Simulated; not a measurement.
Defect migration in CsCl (Pm-3m): Cl vacancy, charge state +1. These are PBE, PAW (plane waves to 420 eV) values and carry that method's errors.

The input (the listed images of the starting path are left out):

Input:
```yaml
crystal:
  lattice:
    - [12.60877377, 0.0, 0.0]
    - [0.0, 12.60877377, 0.0]
    - [0.0, 0.0, 12.60877377]
  atoms:
    - { symbol: Cs, position: [-0.00866093, -0.0073879, -0.00791198] }
    - { symbol: Cs, position: [-0.00856063, -0.00749073, 0.34136034] }
    - { symbol: Cs, position: [-0.00061068, 0.00025323, 0.66674732] }
    - { symbol: Cs, position: [-0.00849589, 0.34186994, -0.00788169] }
    - { symbol: Cs, position: [-0.00813457, 0.34173536, 0.34134069] }
    - { symbol: Cs, position: [-0.00089769, 0.33421997, 0.66673072] }
    - { symbol: Cs, position: [-0.00056217, 0.66723753, -0.00046891] }
    - { symbol: Cs, position: [-0.00046289, 0.66714375, 0.33344709] }
    - { symbol: Cs, position: [-0.00022157, 0.66721319, 0.6665529] }
    - { symbol: Cs, position: [0.34062459, -0.00757179, -0.00795889] }
    - { symbol: Cs, position: [0.34067963, -0.00758394, 0.34126965] }
    - { symbol: Cs, position: [0.33330967, 0.00026089, 0.6666052] }
    - { symbol: Cs, position: [0.34078592, 0.34169482, -0.00764123] }
    - { symbol: Cs, position: [0.34107169, 0.34170849, 0.34165171] }
    - { symbol: Cs, position: [0.33303968, 0.33419629, 0.66704018] }
    - { symbol: Cs, position: [0.33337266, 0.66702701, 0.00013699] }
    - { symbol: Cs, position: [0.33346699, 0.66699636, 0.33409528] }
    - { symbol: Cs, position: [0.33249434, 0.66723136, 0.66708684] }
    - { symbol: Cs, position: [0.66596297, 0.00010874, -0.00022688] }
    - { symbol: Cs, position: [0.66603595, 0.00013842, 0.33372975] }
    - { symbol: Cs, position: [0.66635297, 0.00079764, 0.66675606] }
    - { symbol: Cs, position: [0.66614353, 0.33406182, -0.00006321] }
    - { symbol: Cs, position: [0.66649904, 0.33407231, 0.33384931] }
    - { symbol: Cs, position: [0.66608395, 0.33352102, 0.66689152] }
    - { symbol: Cs, position: [0.66642991, 0.66710795, 0.00048031] }
    - { symbol: Cs, position: [0.66645786, 0.66713187, 0.33320966] }
    - { symbol: Cs, position: [0.66616854, 0.66717069, 0.66685263] }
    - { symbol: Cl, position: [0.16621354, 0.16710836, 0.48435504] }
    - { symbol: Cl, position: [0.16607329, 0.1671796, 0.84898884] }
    - { symbol: Cl, position: [0.16641784, 0.48477815, 0.16688143] }
    - { symbol: Cl, position: [0.16631784, 0.50042868, 0.50016135] }
    - { symbol: Cl, position: [0.1662192, 0.50042271, 0.83365108] }
    - { symbol: Cl, position: [0.16610139, 0.84928997, 0.1667275] }
    - { symbol: Cl, position: [0.16621041, 0.83391818, 0.50001459] }
    - { symbol: Cl, position: [0.16621541, 0.83395174, 0.8335273] }
    - { symbol: Cl, position: [0.48387493, 0.16697769, 0.16675904] }
    - { symbol: Cl, position: [0.49950253, 0.16714025, 0.50006613] }
    - { symbol: Cl, position: [0.49928893, 0.1671326, 0.83356198] }
    - { symbol: Cl, position: [0.49970463, 0.50025893, 0.16700195] }
    - { symbol: Cl, position: [0.49986803, 0.50069229, 0.50058679] }
    - { symbol: Cl, position: [0.49969228, 0.50067313, 0.8335258] }
    - { symbol: Cl, position: [0.49941052, 0.83377284, 0.16683925] }
    - { symbol: Cl, position: [0.49968536, 0.83363911, 0.50033461] }
    - { symbol: Cl, position: [0.49975445, 0.83361052, 0.83329672] }
    - { symbol: Cl, position: [0.84834527, 0.1672218, 0.16680941] }
    - { symbol: Cl, position: [0.83302799, 0.16713925, 0.50007603] }
    - { symbol: Cl, position: [0.83281591, 0.1671784, 0.83360062] }
    - { symbol: Cl, position: [0.8331873, 0.50047326, 0.16672135] }
    - { symbol: Cl, position: [0.83279959, 0.50064649, 0.50020874] }
    - { symbol: Cl, position: [0.83266279, 0.5006984, 0.83315355] }
    - { symbol: Cl, position: [0.83292855, 0.83398167, 0.16663326] }
    - { symbol: Cl, position: [0.83263642, 0.83357353, 0.50014333] }
    - { symbol: Cl, position: [0.83273473, 0.83365755, 0.83307896] }
  symmetry: { detect: false }
basis:
  ecutwfc: 420
  ecutrho_ratio: 4
  xc_grid: 2
kpoints:
  mp_grid: { grid: [1, 1, 1] }
hamiltonian:
  xc: pbe
  dispersion: none
  pseudopotentials: { kind: paw }
total_charge: 1
scf:
  occupations: { method: fermi_dirac, width: 0.01 }
  n_extra_bands: 18
  lower_state_search: "off"
neb:
  images: 7
  f_tol: 0.05
  max_iterations: 50
  parallel_images: "off"
  order_check: false
  initial_path:
    images:
      # ...
  final_atoms:
    - { symbol: Cs, position: [-0.00840294, -0.00752264, 0.00825549] }
    - { symbol: Cs, position: [-0.00099016, 0.00041108, 0.33362308] }
    - { symbol: Cs, position: [-0.00843323, -0.00768768, 0.65899765] }
    - { symbol: Cs, position: [-0.00816248, 0.34175917, 0.00808037] }
    - { symbol: Cs, position: [-0.00038426, 0.33434591, 0.33341256] }
    - { symbol: Cs, position: [-0.00848014, 0.34159784, 0.65881376] }
    - { symbol: Cs, position: [-0.00058446, 0.66711678, 0.00044737] }
    - { symbol: Cs, position: [-0.00004094, 0.66740316, 0.3334935] }
    - { symbol: Cs, position: [-0.00074813, 0.66693622, 0.66649429] }
    - { symbol: Cs, position: [0.34081944, -0.00716132, 0.00812091] }
    - { symbol: Cs, position: [0.33292584, 0.00051036, 0.3335293] }
    - { symbol: Cs, position: [0.34083909, -0.00758738, 0.65889482] }
    - { symbol: Cs, position: [0.34113046, 0.34204494, 0.00809404] }
    - { symbol: Cs, position: [0.33357403, 0.33444024, 0.33338191] }
    - { symbol: Cs, position: [0.3407484, 0.34165288, 0.65880161] }
    - { symbol: Cs, position: [0.33332806, 0.66747229, 0.00045786] }
    - { symbol: Cs, position: [0.33268841, 0.66743111, 0.33351742] }
    - { symbol: Cs, position: [0.3332085, 0.6670092, 0.66652397] }
    - { symbol: Cs, position: [0.66620947, 0.00007556, 0.00060552] }
    - { symbol: Cs, position: [0.66603165, 0.00075168, 0.33359874] }
    - { symbol: Cs, position: [0.66622607, 0.00036257, 0.66663878] }
    - { symbol: Cs, position: [0.66651893, 0.33401293, 0.00058184] }
    - { symbol: Cs, position: [0.66656559, 0.33346759, 0.33361691] }
    - { symbol: Cs, position: [0.66608395, 0.33428292, 0.66664644] }
    - { symbol: Cs, position: [0.66637027, 0.6670572, -0.00009343] }
    - { symbol: Cs, position: [0.66633138, 0.66714179, 0.33355624] }
    - { symbol: Cs, position: [0.66623481, 0.66732622, 0.66718319] }
    - { symbol: Cl, position: [0.16620625, 0.16707464, 0.51567552] }
    - { symbol: Cl, position: [0.16636018, 0.16739109, 1.1511637] }
    - { symbol: Cl, position: [0.1664807, 0.50067788, 0.16664448] }
    - { symbol: Cl, position: [0.166318, 0.50038377, 0.50015839] }
    - { symbol: Cl, position: [0.16623779, 0.48484818, 0.83336324] }
    - { symbol: Cl, position: [0.1662001, 0.83416055, 0.16685881] }
    - { symbol: Cl, position: [0.16611201, 0.8339018, 0.50036722] }
    - { symbol: Cl, position: [0.16628816, 0.84931852, 0.83360735] }
    - { symbol: Cl, position: [0.4996401, 0.16729109, 0.16681423] }
    - { symbol: Cl, position: [0.49949334, 0.16718366, 0.50030373] }
    - { symbol: Cl, position: [0.48383379, 0.16718679, 0.83349391] }
    - { symbol: Cl, position: [0.50006554, 0.50084128, 0.16707784] }
    - { symbol: Cl, position: [0.49981336, 0.50065861, 0.50002466] }
    - { symbol: Cl, position: [0.49954488, 0.50047578, 0.8335258] }
    - { symbol: Cl, position: [0.49968749, 0.83377284, 0.16703204] }
    - { symbol: Cl, position: [0.49962208, 0.83360967, 0.49995908] }
    - { symbol: Cl, position: [0.49955478, 0.83400124, 0.8335248] }
    - { symbol: Cl, position: [0.83312983, 0.16719245, 0.16680826] }
    - { symbol: Cl, position: [0.83300605, 0.16718866, 0.50033729] }
    - { symbol: Cl, position: [0.84846759, 0.16704654, 0.83356515] }
    - { symbol: Cl, position: [0.83300455, 0.50066553, 0.16705868] }
    - { symbol: Cl, position: [0.83277547, 0.5007277, 0.49999607] }
    - { symbol: Cl, position: [0.83304073, 0.50026218, 0.83351815] }
    - { symbol: Cl, position: [0.8326323, 0.83363604, 0.16708395] }
    - { symbol: Cl, position: [0.83255771, 0.83370798, 0.5000431] }
    - { symbol: Cl, position: [0.83307937, 0.83378916, 0.83356395] }
output:
  forces: true
```

What the program printed (shortened: later set-up and iteration lines, positions, band rows cut):

```
WARN dft: RAYON_NUM_THREADS=4 ignored (pool sized by the plan → 4); use --threads N
Pseudopotentials: kind: paw
Pseudopotential: Cs, paw, valence charge 9
Pseudopotential: Cl, paw, valence charge 7
Functional definition: PBE
NEB image 0
Crystal: 53 atoms, lattice volume = 2004.558 Å³
Basis set: ecut = 420 eV, 39127 PW (Γ), exchange–correlation on 180×180×180 points (8 copies of the dense FFT grid, shifted against one another)
Bands: 230, of which v1, the nominal top of the filled ones, is band 212 counted from 1 (211 counted from 0)
Symmetry: 1 space group operations
k-points: 1
Initial density: superposition of atomic densities (neutral atoms scaled as one to the charged cell's electrons …
Initial wavefunctions: pseudopotential atomic-orbital guess
Eigensolver: davidson (1 slots, one band per worker (no LLC map))
Functional: x = pbe(κ = 0.804, μ = 0.2195149727645171), c = pbe(β = 0.06672455060314922)
SCF iter   1: F=—  HF=-181284.470055 eV  |F-HF|=—  |Δ(HF+E_count)|=         —  Δρ=1.15e-3  dr2=5.17e-2  ethr=1.77e-3  ⟨swp⟩=16.0  Hψ=1501  notcnv=0
all-band conjugate gradients solve this SCF's bands
preconditioner: auto → Resta (q_TF=auto, 2.106 Å⁻¹)
SCF iter   2: F=—  HF=-181284.444091 eV  |F-HF|=—  |Δ(HF+E_count)|=   2.60e-2  Δρ=4.51e-4  dr2=1.18e-2  ethr=1.22e-5  ⟨swp⟩=3.0  Hψ=502  notcnv=0  defer=14
SCF iter   3: F=—  HF=-181284.445348 eV  |F-HF|=—  |Δ(HF+E_count)|=   1.26e-3  Δρ=1.54e-4  dr2=1.75e-3  ethr=2.77e-6  ⟨swp⟩=4.0  Hψ=538  notcnv=0  defer=14
SCF iter   4: F=—  HF=-181284.447191 eV  |F-HF|=—  |Δ(HF+E_count)|=   1.84e-3  Δρ=5.29e-5  dr2=2.16e-4  ethr=4.14e-7  ⟨swp⟩=3.0  Hψ=376  notcnv=0  defer=14
SCF iter   5: F=—  HF=-181284.447435 eV  |F-HF|=—  |Δ(HF+E_count)|=   2.44e-4  Δρ=1.38e-5  dr2=1.03e-5  ethr=5.10e-8  ⟨swp⟩=2.0  Hψ=374  notcnv=0  defer=14
SCF iter   6: F=—  HF=-181284.447653 eV  |F-HF|=—  |Δ(HF+E_count)|=   2.18e-4  Δρ=6.27e-6  dr2=1.08e-6  ethr=2.42e-9  ⟨swp⟩=2.0  Hψ=444  notcnv=0  defer=14
SCF iter   7: F=-181284.447653 eV  HF=-181284.447653 eV  |F-HF|=3.09e-9  |Δ(HF+E_count)|=   5.50e-8  Δρ=1.65e-6  dr2=7.09e-8  ethr=2.36e-11  ⟨swp⟩=3.0  Hψ=1057  notcnv=0
SCF 1 converged in 7 iterations: F = -181284.447653 eV  dr2 = 7.09e-8
NSCF: frozen V_eff on 1 k-points
the band table was solved once a step of the walk had ended and its energy, with any forces and stress, was formed, with the checks that follow a solve (735 …
SCF 2 converged in 7 iterations: F = -181284.447653 eV  dr2 = 6.50e-8
NSCF: frozen V_eff on 1 k-points
the band table was solved once a step of the walk had ended and its energy, with any forces and stress, was formed, with the checks that follow a solve (740 …
NEB end point (image 0): max|allowed force component| = 2.071e-2 eV/Å (the criterion of neb.relax_end_points is 1.000e-2)
NEB end point (image 8): max|allowed force component| = 2.071e-2 eV/Å (the criterion of neb.relax_end_points is 1.000e-2)
SCF 3 converged in 7 iterations: F = -181284.392969 eV  dr2 = 6.33e-8
SCF 4 converged in 7 iterations: F = -181284.302332 eV  dr2 = 6.93e-8
SCF 5 converged in 7 iterations: F = -181284.199218 eV  dr2 = 6.45e-8
SCF 6 converged in 7 iterations: F = -181284.144219 eV  dr2 = 6.33e-8
SCF 7 converged in 7 iterations: F = -181284.203338 eV  dr2 = 6.72e-8
SCF 8 converged in 7 iterations: F = -181284.310913 eV  dr2 = 6.96e-8
SCF 9 converged in 7 iterations: F = -181284.391804 eV  dr2 = 6.12e-8
NEB iter   1: max|band force component| = 2.025e-1 eV/Å  barrier→ = 0.3034 eV  barrier← = 0.3034 eV  CI = image 4  Δτ_max = 0.1231 Å  (63 SCF iters)
density extrapolation: transplant  |δρ|_rms = 1.648e-2 e/Å³  SAD shift = 9.148e-3 e/Å³
SCF 10 converged in 6 iterations: F = -181284.398819 eV  dr2 = 1.89e-8
density extrapolation: transplant  |δρ|_rms = 1.648e-2 e/Å³  SAD shift = 1.445e-2 e/Å³
SCF 11 converged in 6 iterations: F = -181284.301997 eV  dr2 = 7.29e-8
density extrapolation: transplant  |δρ|_rms = 1.648e-2 e/Å³  SAD shift = 1.247e-2 e/Å³
SCF 12 converged in 6 iterations: F = -181284.211977 eV  dr2 = 4.24e-8
density extrapolation: transplant  |δρ|_rms = 1.648e-2 e/Å³  SAD shift = 9.962e-3 e/Å³
SCF 13 converged in 6 iterations: F = -181284.169034 eV  dr2 = 4.62e-8
density extrapolation: transplant  |δρ|_rms = 1.648e-2 e/Å³  SAD shift = 1.459e-2 e/Å³
SCF 14 converged in 6 iterations: F = -181284.205518 eV  dr2 = 6.91e-8
density extrapolation: transplant  |δρ|_rms = 1.648e-2 e/Å³  SAD shift = 1.582e-2 e/Å³
SCF 15 converged in 6 iterations: F = -181284.296912 eV  dr2 = 8.38e-8
density extrapolation: transplant  |δρ|_rms = 1.648e-2 e/Å³  SAD shift = 1.245e-2 e/Å³
SCF 16 converged in 6 iterations: F = -181284.396464 eV  dr2 = 3.80e-8
NEB iter   2: max|band force component| = 5.081e-2 eV/Å  barrier→ = 0.2786 eV  barrier← = 0.2786 eV  CI = image 4  Δτ_max = 0.0632 Å  (42 SCF iters)
density extrapolation: transplant  |δρ|_rms = 1.648e-2 e/Å³  SAD shift = 8.473e-3 e/Å³
SCF 17 converged in 6 iterations: F = -181284.404112 eV  dr2 = 1.02e-8
density extrapolation: transplant  |δρ|_rms = 1.648e-2 e/Å³  SAD shift = 9.404e-3 e/Å³
SCF 18 converged in 6 iterations: F = -181284.304952 eV  dr2 = 1.57e-8
density extrapolation: transplant  |δρ|_rms = 1.648e-2 e/Å³  SAD shift = 9.777e-3 e/Å³
SCF 19 converged in 6 iterations: F = -181284.214091 eV  dr2 = 2.77e-8
density extrapolation: transplant  |δρ|_rms = 1.648e-2 e/Å³  SAD shift = 1.260e-2 e/Å³
SCF 20 converged in 6 iterations: F = -181284.179995 eV  dr2 = 3.35e-8
density extrapolation: transplant  |δρ|_rms = 1.648e-2 e/Å³  SAD shift = 9.039e-3 e/Å³
SCF 21 converged in 6 iterations: F = -181284.220103 eV  dr2 = 1.81e-8
density extrapolation: transplant  |δρ|_rms = 1.648e-2 e/Å³  SAD shift = 8.374e-3 e/Å³
SCF 22 converged in 6 iterations: F = -181284.311086 eV  dr2 = 1.70e-8
density extrapolation: transplant  |δρ|_rms = 1.648e-2 e/Å³  SAD shift = 8.407e-3 e/Å³
SCF 23 converged in 6 iterations: F = -181284.406283 eV  dr2 = 1.21e-8
the result that the run told at F = -181284.17999478 eV no longer stands …
NEB iter   3: max|band force component| = 1.672e-2 eV/Å  barrier→ = 0.2677 eV  barrier← = 0.2677 eV  CI = image 4  Δτ_max = 0.0377 Å  (42 SCF iters)
density extrapolation: transplant  |δρ|_rms = 1.648e-2 e/Å³  SAD shift = 5.206e-3 e/Å³
SCF 24 converged in 6 iterations: F = -181284.180832 eV  dr2 = 6.92e-9
NEB iter   4: max|band force component| = 1.849e-1 eV/Å  barrier→ = 0.2668 eV  barrier← = 0.2668 eV  CI = image 4  Δτ_max = 0.0215 Å  (6 SCF iters)
density extrapolation: transplant  |δρ|_rms = 1.648e-2 e/Å³  SAD shift = 2.528e-3 e/Å³
SCF 25 converged in 5 iterations: F = -181284.405504 eV  dr2 = 1.97e-8
density extrapolation: transplant  |δρ|_rms = 1.648e-2 e/Å³  SAD shift = 3.097e-3 e/Å³
SCF 26 converged in 5 iterations: F = -181284.307703 eV  dr2 = 2.92e-8
density extrapolation: transplant  |δρ|_rms = 1.648e-2 e/Å³  SAD shift = 3.320e-3 e/Å³
SCF 27 converged in 5 iterations: F = -181284.216783 eV  dr2 = 5.04e-8
density extrapolation: transplant  |δρ|_rms = 1.648e-2 e/Å³  SAD shift = 3.526e-3 e/Å³
SCF 28 converged in 5 iterations: F = -181284.181133 eV  dr2 = 3.64e-8
density extrapolation: transplant  |δρ|_rms = 1.648e-2 e/Å³  SAD shift = 4.693e-3 e/Å³
SCF 29 converged in 5 iterations: F = -181284.219405 eV  dr2 = 6.45e-8
density extrapolation: transplant  |δρ|_rms = 1.648e-2 e/Å³  SAD shift = 3.882e-3 e/Å³
SCF 30 converged in 5 iterations: F = -181284.310112 eV  dr2 = 5.88e-8
density extrapolation: transplant  |δρ|_rms = 1.648e-2 e/Å³  SAD shift = 3.710e-3 e/Å³
SCF 31 converged in 5 iterations: F = -181284.406188 eV  dr2 = 4.97e-8
NSCF: frozen V_eff on 1 k-points
the band table was solved once a step of the walk had ended and its energy, with any forces and stress, was formed, with the checks that follow a solve (641 …
NSCF: frozen V_eff on 1 k-points
the band table was solved once a step of the walk had ended and its energy, with any forces and stress, was formed, with the checks that follow a solve (616 …
NSCF: frozen V_eff on 1 k-points
the band table was solved once a step of the walk had ended and its energy, with any forces and stress, was formed, with the checks that follow a solve (586 …
NSCF: frozen V_eff on 1 k-points
the band table was solved once a step of the walk had ended and its energy, with any forces and stress, was formed, with the checks that follow a solve (597 …
NSCF: frozen V_eff on 1 k-points
the band table was solved once a step of the walk had ended and its energy, with any forces and stress, was formed, with the checks that follow a solve (620 …
NSCF: frozen V_eff on 1 k-points
the band table was solved once a step of the walk had ended and its energy, with any forces and stress, was formed, with the checks that follow a solve (622 …
NSCF: frozen V_eff on 1 k-points
the band table was solved once a step of the walk had ended and its energy, with any forces and stress, was formed, with the checks that follow a solve (867 …
NEB iter   5: max|band force component| = 1.874e-2 eV/Å  barrier→ = 0.2665 eV  barrier← = 0.2665 eV  CI = image 4  Δτ_max = 0.0000 Å  (35 SCF iters)
SCF converged after 5 iterations
Stability not checked (too_few_readings)
Free energy (F): -181284.181133 eV
Harris-Foulkes:  -181284.181133 eV  (|F-HF|=2.76e-8)
Internal energy: -181284.181133 eV  (E = F + TS)
E sigma→0 (E₀):  -181284.181133 eV
Fermi energy:    4.858530 eV
--- Per-component energies (eV) ---
  E_band       = -1692.808821
  E_kinetic    = 8042.572519
  E_local      = -12508.015019  (includes V_loc(G=0)·N_el)
  E_nonlocal   = 1550.715242
  E_hartree    = 4156.402125
  E_xc         = -7512.275556
  E_vxc        = -6613.207048  (∫ρ·V_xc dr)
  E_paw        = -153942.261450  (= ΣΔE_a)
  E_vpaw       = -477.681025  (= ΣTr[D̂ρ^β])
  E_aug_tail   = 0.002288  (compensation charges beyond the density's cutoff)
  E_ewald      = -21071.321282
  E_smearing   = -0.000000  (= −TS)
  E_closure    = 0.000000  (closes the sum)
  E_deformation_potential = 11.231847  (in the stress; not in F)
  Σ components = -181284.181133   (vs F -181284.181133, Δ=0.00e0)
  [band-id]    e_kinetic+e_local+e_nonlocal+2·e_hartree+e_vxc+e_vpaw+e_augmentation_tail = -1692.808794   (vs E_band -1692.808821, Δ=2.76e-5)
--- Forces (eV/Å), atoms counted from 1 ---
  atom   1  Cs     0.00272645     0.00170941     0.00057582
  atom   2  Cs     0.00280478     0.00253985    -0.00321193
  atom   3  Cs     0.00183979     0.00086873     0.00260204
  atom   4  Cs     0.01007831    -0.00852901     0.00130262
  atom   5  Cs    -0.00003300    -0.00271211    -0.00268849
  atom   6  Cs     0.00135454    -0.00137565     0.00087363
  atom   7  Cs     0.00111232     0.00319435     0.00037605
  atom   8  Cs    -0.00039009    -0.00037978     0.00123192
  atom   9  Cs    -0.00083479     0.00054368    -0.00255381
  atom  10  Cs    -0.00204573     0.00328157     0.00031754
  atom  11  Cs    -0.00098985     0.00270030    -0.00181926
  atom  12  Cs    -0.00147245     0.00064125     0.00191979
  atom  13  Cs    -0.01146050    -0.01150481     0.00070522
  atom  14  Cs    -0.00139267    -0.00091011    -0.00099336
  atom  15  Cs     0.00018032    -0.00255714     0.00131329
  atom  16  Cs     0.00069114    -0.00031699    -0.00053731
  atom  17  Cs    -0.00045635     0.00197884    -0.00077654
  atom  18  Cs    -0.00081486     0.00144783    -0.00054517
  atom  19  Cs    -0.00114887     0.00005453     0.00158165
  atom  20  Cs     0.00091195    -0.00102425     0.00020755
  atom  21  Cs     0.00081861    -0.00168231    -0.00194127
  atom  22  Cs     0.00150745    -0.00219608    -0.00009798
  atom  23  Cs    -0.00096991     0.00093232    -0.00085373
  atom  24  Cs    -0.00014410     0.00068205     0.00009870
  atom  25  Cs     0.00022460     0.00142965     0.00115013
  atom  26  Cs     0.00119960     0.00080567     0.00140508
  atom  27  Cs    -0.00071807     0.00204397    -0.00299289
  atom  28  Cl     0.00047422    -0.00043164     0.00073190
  atom  29  Cl     0.00216660     0.01873996     0.00360466
  atom  30  Cl    -0.00032323    -0.00032032     0.00130137
  atom  31  Cl     0.00049727     0.00171367    -0.00059456
  atom  32  Cl     0.00163398    -0.00052979     0.00061024
  atom  33  Cl    -0.00151755    -0.00300893     0.00292188
  atom  34  Cl    -0.00036648    -0.00227977    -0.00029393
  atom  35  Cl    -0.00112186    -0.00042421    -0.00293622
  atom  36  Cl     0.00063355     0.00122797     0.00093625
  atom  37  Cl    -0.00097097    -0.00035278     0.00193581
  atom  38  Cl    -0.00078072     0.00247350    -0.00218616
  atom  39  Cl     0.00142758     0.00019440    -0.00052138
  atom  40  Cl     0.00267695     0.00078839     0.00010973
  atom  41  Cl    -0.00027609    -0.00220209    -0.00045032
  atom  42  Cl    -0.00034809    -0.00291557     0.00015568
  atom  43  Cl     0.00504614    -0.00258633     0.00147248
  atom  44  Cl     0.00088030    -0.00129300    -0.00268618
  atom  45  Cl    -0.00217746     0.00224983     0.00099227
  atom  46  Cl    -0.00049943     0.00047356    -0.00170449
  atom  47  Cl    -0.00121871     0.00069546    -0.00368048
  atom  48  Cl     0.00099748     0.00064474     0.00086175
  atom  49  Cl    -0.00122429     0.00262838     0.00109507
  atom  50  Cl    -0.00088713    -0.00105603    -0.00097909
  atom  51  Cl    -0.00210197    -0.00195178     0.00162703
  atom  52  Cl    -0.00302507    -0.00204422     0.00170594
  atom  53  Cl    -0.00219950    -0.00206267    -0.00072434
  max |Σ_I F_I| component: 4.58e-5 eV/Å
--- Band table (eV) ---
  band table: 230 of 230 bands, residual norms ≤ 1.0e-3 eV
--- NEB band (9 images, 5 band iterations, 188 SCF iterations) ---
  forward barrier  = 0.266520 eV
  backward barrier = 0.266520 eV
  lagrangian_above_aufbau_ev (what the smearing adds, to first order; not taken off the barriers): saddle image -0.000000 eV, end points -0.000000 and -0.000000 eV
  climbing image's point = of an order that was not read
  energies are F+E_penalty+E_count in eV, relative to image 0
  image     s (Å)  Δ vs image 0  max|band force component| (eV/Å)
      0    0.0000      0.000000                                 —
      1    0.5014      0.042148                          6.988e-3
      2    1.0029      0.139949                          1.002e-2
      3    1.5042      0.230870                          7.139e-3
  *   4    2.0057      0.266520                          1.874e-2
      5    2.5004      0.228247                          9.842e-3
      6    2.9952      0.137541                          1.097e-2
      7    3.4899      0.041464                          9.208e-3
      8    3.9848     -0.000000                                 —
  climbing-image geometry (image 4):
  cell:  # Å, volume = 2004.5577 Å³
    - [12.60877377, 0.0, 0.0]
    - [0.0, 12.60877377, 0.0]
    - [0.0, 0.0, 12.60877377]
```
